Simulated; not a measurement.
A self-consistent single point of a (001) slab of TaS2 (cut from a parent of space group no. 164; 6 atoms in the cell) with the unnamed code.

Level of theory: LDA (PW92), PAW files made with PBE (plane waves; the unnamed code).

```yaml
crystal:
  lattice:
    - [3.30607, 0.00000, 0.00000]
    - [-1.65304, 2.86314, 0.00000]
    - [0.00000, 0.00000, 21.19910]
  atoms:
    - { symbol: Ta, position: [0.00000, 0.00000, 0.35452] }
    - { symbol: Ta, position: [0.00000, 0.00000, 0.64548] }
    - { symbol: S, position: [0.66667, 0.33333, 0.28303] }
    - { symbol: S, position: [0.33333, 0.66667, 0.42602] }
    - { symbol: S, position: [0.66667, 0.33333, 0.57398] }
    - { symbol: S, position: [0.33333, 0.66667, 0.71697] }
```

Reference input (self-consistent single point, DFT, LDA (PW92), plane waves, PAW files made with PBE): kpoints.mp_grid.grid = 8 8 1; hamiltonian.xc = lda; hamiltonian.pseudopotentials = {kind: paw} (the program's default PAW files); scf.occupations.method = cold; scf.occupations.width = 0.1 eV. This run's input differs from it in these lines:

Unnamed-code input:
```diff
@@ -15,3 +15,3 @@
   mp_grid:
-    grid: [8, 8, 1]
+    grid: [28, 28, 1]
 hamiltonian:
```

The program printed (abridged):

```
SCF iter   1: F=—  HF=-22852.411225 eV  |F-HF|=—  |Δ(HF+E_count)|=         —  Δρ=3.53e-2  dr2=3.25e0  ethr=3.10e-3  ⟨swp⟩=9.0  Hψ=14825  notcnv=0  defer=7
all-band conjugate gradients solve this SCF's bands
preconditioner: auto → LDOS
SCF iter   2: F=—  HF=-22851.947196 eV  |F-HF|=—  |Δ(HF+E_count)|=   4.64e-1  S|Δr|=    0.00e0  Δρ=2.51e-2  dr2=1.92e0  ethr=3.10e-3  ⟨swp⟩=3.7  Hψ=7578  notcnv=0  defer=89
   [... lines left out ...]
SCF iter   5: F=—  HF=-22851.285423 eV  |F-HF|=—  |Δ(HF+E_count)|=   1.93e-4  S|Δr|=    0.00e0  Δρ=1.69e-4  dr2=3.34e-5  ethr=4.28e-6  ⟨swp⟩=2.9  Hψ=4736  notcnv=0  defer=89
SCF iter   6: F=—  HF=-22851.285421 eV  |F-HF|=—  |Δ(HF+E_count)|=   1.54e-6  S|Δr|=    0.00e0  Δρ=3.43e-5  dr2=3.35e-6  ethr=6.68e-8  ⟨swp⟩=2.6  Hψ=4654  notcnv=0  defer=89
SCF iter   7: F=-22851.285422 eV  HF=-22851.285422 eV  |F-HF|=1.28e-8  |Δ(HF+E_count)|=   4.70e-7  S|Δr|=    0.00e0  Δρ=6.52e-6  dr2=8.26e-8  ethr=2.00e-10  ⟨swp⟩=15.1  Hψ=16562  notcnv=0
SCF 1 converged in 7 iterations: F = -22851.285422 eV  dr2 = 8.26e-8
Stability not checked (fill_not_monotonic)
Free energy (F): -22851.285422 eV
Internal energy: -22851.284491 eV  (E = F + TS)
E sigma→0 (E₀):  -22851.285112 eV
Entropy (-TS):   -0.000930 eV (-0.155 meV/atom)
Fermi energy:    3.572114 eV
--- Forces (eV/Å), atoms counted from 1 ---
  atom   1  Ta    -0.00000000    -0.00000000     0.04588630
  atom   2  Ta     0.00000000     0.00000000    -0.04588630
  atom   3  S      0.00000000     0.00000000    -0.18390294
  atom   4  S     -0.00000000    -0.00000000     0.26476269
  atom   5  S      0.00000000     0.00000000    -0.26476269
  atom   6  S     -0.00000000    -0.00000000     0.18390294
--- Stress (GPa, compression-positive) ---
        0.147240      -0.000000      -0.000000
       -0.000000       0.147240      -0.000000
       -0.000000      -0.000000       0.460628
  P = ⅓ Tr σ = 0.2517 GPa (2.517 kbar)
  The stress holds the Pulay correction. Without it, at fixed plane waves, as pw.x and ABINIT print it: P = 0.2287 GPa
```

The run converged in 7 iterations. Against the reference run the free energy falls by 7.9 meV/atom and the largest force goes from 0.310 to 0.265 eV/Å.

The starting cell comes from a database of computed structures (which also holds hypothetical and non-ambient phases and stackings), without a prior relaxation at this level. The slab is cut from that crystal, and its faces are unrelaxed. Its lattice was rescaled in the plane by a random factor within 2.5 % of one. Spin-orbit coupling is off. Spin polarisation is off.
